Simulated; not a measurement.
Worked example: self-consistent single point of SiNi (P2_13, 8 atoms in the cell) in the unnamed code.

Method of the run: PBEsol, PAW files made with PBE (plane waves; the unnamed code).

```
CELL_PARAMETERS angstrom
      4.50369     0.00000     0.00000
      0.00000     4.50369     0.00000
      0.00000     0.00000     4.50369
ATOMIC_POSITIONS crystal
  Si 0.65317 0.15317 0.34683
  Si 0.84683 0.84683 0.84683
  Si 0.15317 0.34683 0.65317
  Si 0.34683 0.65317 0.15317
  Ni 0.35050 0.85050 0.64950
  Ni 0.14950 0.14950 0.14950
  Ni 0.85050 0.64950 0.35050
  Ni 0.64950 0.35050 0.85050
```

Reference input (self-consistent single point, DFT, LDA (PW92), plane waves, PAW files made with PBE): kpoints.mp_grid.grid = 9 9 9; hamiltonian.xc = lda; hamiltonian.pseudopotentials = {kind: paw} (the program's default PAW files); scf.occupations.method = fermi_dirac; scf.occupations.width = 0.1 eV. This run's input differs from it in these lines:

Unnamed-code input:
```diff
@@ -18,3 +18,3 @@
 hamiltonian:
-  xc: lda
+  xc: pbesol
   pseudopotentials: { paw: { folder: ./paw }, kind: paw }
```

Log, with long lists cut:

```
SCF iter   1: F=—  HF=-25711.636275 eV  |F-HF|=—  |Δ(HF+E_count)|=         —  Δρ=9.41e-2  dr2=8.57e0  ethr=3.10e-3  ⟨swp⟩=7.7  Hψ=9453  notcnv=0
all-band conjugate gradients solve this SCF's bands
preconditioner: auto → Kerker (q_TF=auto, 2.711 Å⁻¹)
SCF iter   2: F=—  HF=-25710.498515 eV  |F-HF|=—  |Δ(HF+E_count)|=    1.14e0  Δρ=3.39e-2  dr2=1.80e0  ethr=3.10e-3  ⟨swp⟩=2.4  Hψ=3802  notcnv=0  defer=23
   [... lines left out ...]
SCF iter   6: F=—  HF=-25709.909665 eV  |F-HF|=—  |Δ(HF+E_count)|=   5.78e-5  Δρ=5.05e-4  dr2=2.23e-4  ethr=2.88e-6  ⟨swp⟩=1.8  Hψ=3465  notcnv=0  defer=15
SCF iter   7: F=—  HF=-25709.909637 eV  |F-HF|=—  |Δ(HF+E_count)|=   2.82e-5  Δρ=6.27e-5  dr2=2.86e-6  ethr=2.53e-7  ⟨swp⟩=2.3  Hψ=3277  notcnv=0  defer=15
SCF iter   8: F=—  HF=-25709.909640 eV  |F-HF|=—  |Δ(HF+E_count)|=   3.32e-6  Δρ=1.41e-5  dr2=1.71e-7  ethr=3.25e-9  ⟨swp⟩=2.0  Hψ=4165  notcnv=0  defer=15
SCF iter   9: F=-25709.909640 eV  HF=-25709.909640 eV  |F-HF|=1.82e-9  |Δ(HF+E_count)|=   5.54e-8  Δρ=1.95e-6  dr2=3.04e-9  ethr=1.14e-10  ⟨swp⟩=6.8  Hψ=10011  notcnv=0
SCF 1 converged in 9 iterations: F = -25709.909640 eV  dr2 = 3.04e-9
Free energy (F): -25709.909640 eV
Internal energy: -25709.815265 eV  (E = F + TS)
E sigma→0 (E₀):  -25709.862453 eV
Entropy (-TS):   -0.094375 eV (-11.797 meV/atom)
Fermi energy:    16.221311 eV
--- Forces (eV/Å), atoms counted from 1 ---
  atom   1  Si     0.02134610     0.02134610    -0.02134610
  atom   2  Si    -0.02134610    -0.02134610    -0.02134610
  atom   3  Si     0.02134610    -0.02134610     0.02134610
  atom   4  Si    -0.02134610     0.02134610     0.02134610
  atom   5  Ni     0.01832588     0.01832588    -0.01832588
  atom   6  Ni    -0.01832588    -0.01832588    -0.01832588
  atom   7  Ni     0.01832588    -0.01832588     0.01832588
  atom   8  Ni    -0.01832588     0.01832588     0.01832588
--- Stress (GPa, compression-positive) ---
       -4.490033       0.000000      -0.000000
        0.000000      -4.490033       0.000000
       -0.000000      -0.000000      -4.490033
  P = ⅓ Tr σ = -4.4900 GPa (-44.900 kbar)
  The stress holds the Pulay correction. Without it, at fixed plane waves, as pw.x and ABINIT print it: P = -4.5330 GPa
```

The run converged in 9 iterations. Against the reference run the pressure goes from -9.29 to -4.49 GPa and the largest force goes from 0.062 to 0.037 eV/Å.

The starting cell comes from a database of computed structures (which also holds hypothetical and non-ambient phases and stackings), without a prior relaxation at this level. Spin polarisation is off. With a pressure of about -4 GPa the cell is away from its equilibrium volume at this level. The unnamed code's pressure includes its estimate of the finite-basis (Pulay) stress.
